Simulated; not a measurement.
Starting geometry of a relaxation of a model of amorphous In₆Ga₁₂Zn₉O₃₅, as a machine-learned potential (CHGNet) left it. It is a model cell: composition and starting density were chosen by hand, and all elements were melted together. Formal charges leave 2 electrons over.

```xyz
62
Lattice="9.1596 0.0000 0.0000 0.0000 9.1596 0.0000 0.0000 0.0000 9.1596" Properties=species:S:1:pos:R:3 pbc="T T T"
In     4.0882     7.9993     7.0855
In     6.0964     4.4180     3.9111
In     2.7974     5.3921     3.8601
In     7.0412     5.9383     7.2026
In     0.6707     2.6415     2.8115
In     2.2832     1.7284     6.3132
Ga     7.3700     8.8013     6.5341
Ga     1.2415     4.9283     7.1635
Ga     0.2754     8.6068     2.5057
Ga     8.7659     5.6339     1.0947
Ga     5.6528     4.5388     0.5104
Ga     8.7249     5.7610     4.1356
Ga     4.3111     4.4749     6.7327
Ga     8.2907     2.8830     5.7469
Ga     3.1231     8.8888     3.6548
Ga     5.3990     1.3472     5.1708
Ga     8.8862     1.9696     8.4568
Ga     2.3598     0.9661     0.3708
Zn     7.1566     8.4678     0.4003
Zn     4.3459     7.3917     1.2211
Zn     5.4561     1.8274     8.4408
Zn     6.7471     1.4890     2.1073
Zn     1.1378     7.5292     5.7467
Zn     6.0076     7.7933     3.5097
Zn     1.5310     7.3595     8.8628
Zn     4.0538     2.5617     2.3707
Zn     2.5720     4.0925     0.5114
O      8.4714     0.9546     2.8296
O      8.9746     7.6319     0.9355
O      0.5920     7.3298     3.7759
O      0.7892     2.3943     4.9415
O      8.9448     4.5954     2.6141
O      4.1124     5.4857     0.7293
O      4.2239     4.1311     4.8664
O      5.6217     3.7918     7.9170
O      5.9003     3.3761     1.9988
O      2.2476     6.6560     7.1619
O      5.0371     6.1677     6.5103
O      6.7317     2.4842     4.5916
O      1.0804     5.3698     9.1380
O      1.1575     5.2867     5.2198
O      1.9974     0.2039     2.2176
O      2.7083     3.7152     7.3171
O      0.9783     2.3895     0.7289
O      4.1893     1.2442     3.7605
O      6.2307     8.0840     7.8816
O      3.2382     8.4160     9.0817
O      2.5248     3.7774     2.5666
O      5.8067     8.7146     1.8032
O      7.1658     5.5995     0.1741
O      3.8794     7.2182     3.2790
O      6.1104     8.7782     5.1549
O      7.0273     6.2112     3.2910
O      7.6450     4.7568     5.4318
O      7.9207     1.3527     6.8070
O      2.6018     8.8448     5.4591
O      7.2480     1.4095     0.1579
O      1.2749     0.7993     7.9425
O      8.9906     3.6090     7.4135
O      4.4405     1.2046     6.7952
O      8.5117     7.3616     6.5533
O      3.8095     2.1417     0.4542
```

The numbers are results of PBE, scalar-relativistic without spin-orbit coupling (plane waves to 420 eV, PAW), not measurements. Sampling: the zone centre alone; Fermi-Dirac width 0.02 eV; no spin polarisation. The cell is held.

Cut-offs for bonds: In-In 3.12 Å, In-Ga 2.90 Å, In-Zn 2.90 Å, In-O 2.84 Å, Ga-Ga 2.68 Å, Ga-Zn 2.68 Å, Ga-O 2.50 Å, Zn-Zn 2.68 Å, Zn-O 2.50 Å, O-O 1.58 Å. Two cations that share two anions don't count as bonded, nor two that share one unless they lie closer than In-In 3.04 Å, In-Ga 2.82 Å, In-Zn 2.82 Å, Ga-Ga 2.61 Å, Ga-Zn 2.61 Å, Zn-Zn 2.61 Å.

Task: What does the relaxation do?

Result: The energy falls by 3 meV/atom in 10 steps, and the largest force component goes from 0.46 to 0.005 eV/Å. Self-consistency was reached. Stress components of up to 3.7 GPa stay. Mean coordination at one set of cut-offs (metal atoms count anions alone where O, N, F or Cl are present): In 5.33 to 5.50, Ga 4.42 to 4.50, Zn 4.33 to 4.33, O 3.54 to 3.60.

Task: Which 6 atoms move most, and how (Å, apart from the cell's own change and a common shift)?

Result: 
| atom | dx | dy | dz |
|---|---|---|---|
| O61 | -0.11 | -0.12 | -0.39 |
| O52 | -0.18 | -0.04 | 0.07 |
| Ga12 | -0.02 | 0.10 | 0.13 |
| O46 | 0.11 | -0.09 | -0.01 |
| O42 | -0.04 | 0.12 | 0.04 |
| O30 | 0.10 | 0.01 | -0.05 |
